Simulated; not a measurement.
This concerns the energy of one form of LiBe over another. The value is E(A) − E(B), in meV per atom.

A: LiBe (Fd-3m), 4 atoms in the cell; this is a structure built by hand that this text hasn't matched to a measured one, k-point mesh 14×14×14 on the run's own vectors.
```yaml
crystal:
  lattice:
    - [0.00000, 2.80207, 2.80207]
    - [2.80207, 0.00000, 2.80207]
    - [2.80207, 2.80207, 0.00000]
  atoms:
    - { symbol: Li, position: [0.00000, 0.00000, 0.00000] }
    - { symbol: Li, position: [0.25000, 0.25000, 0.25000] }
    - { symbol: Be, position: [0.50000, 0.50000, 0.50000] }
    - { symbol: Be, position: [0.75000, 0.75000, 0.75000] }
```

B: LiBe (CsCl type, Pm-3m), 2 atoms in the cell; this is a structure built by hand that this text hasn't matched to a measured one, k-point mesh 16×16×16 on the run's own vectors.
```xyz
2
Lattice="2.8153 0.0000 0.0000 0.0000 2.8153 0.0000 0.0000 0.0000 2.8153" Properties=species:S:1:pos:R:3 pbc="T T T"
Li     0.0000     0.0000     0.0000
Be     1.4077     1.4077     1.4077
```

Plane-wave PAW calculations with the program, its default PAW set, cutoff 420 eV. The structures are at rest with PBE. Neutral cells; Fermi-Dirac smearing of at most 0.10 eV in the solids, energies taken to zero width. A dispersion term (D3(BJ), or D4 for r2SCAN) was computed beside these levels and is taken off wherever the name lacks it. Nuclei at rest; no vibrational terms. No phonons were computed, so the higher form may be unstable once its symmetry is let go.

Question: Estimate the value that PBE returns for this input.

Answer: -141 meV/atom for A less B, so LiBe (Fd-3m) (A) lies lower.
